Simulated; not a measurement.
Consider GaSb in the zinc blende structure (space group F-43m, No. 216; a = 6.111 Å). Axes: x, y, z lie along the cube axes.

Computed with DFT with PBEsol, PAW potentials and a 420 eV plane-wave cutoff, no spin-orbit coupling.

For the base:

The shortest interatomic distance is 2.646 Å and the pressure comes out as 0.0 GPa.

Now apply this change: uniaxial strain ε_zz = −2.00 %, all other strain components held at zero; the atoms relax in the strained cell.

What does the calculation give for the valence-band top at Γ after the change?

The valence-band top at Γ (three highest levels, from the VBM) comes out as 0.00, -0.12, -0.12 eV.

What does the calculation give for the energy relative to the base after the change?

The energy grows by 2.9 meV/atom.

What happens to the shortest interatomic distance?

The shortest interatomic distance shrinks by 0.0175 Å, from 2.646 Å to 2.629 Å.

Estimate the effect on the pressure.

The pressure (mean of the normal stresses, compression positive) goes from zero to 1.1 GPa.

Spin-orbit coupling, missing from the scalar runs, can matter with Sb. The levels and masses belong to the bands next to the band gap. Stability against distortions was not tested. All final runs are without spin polarisation.
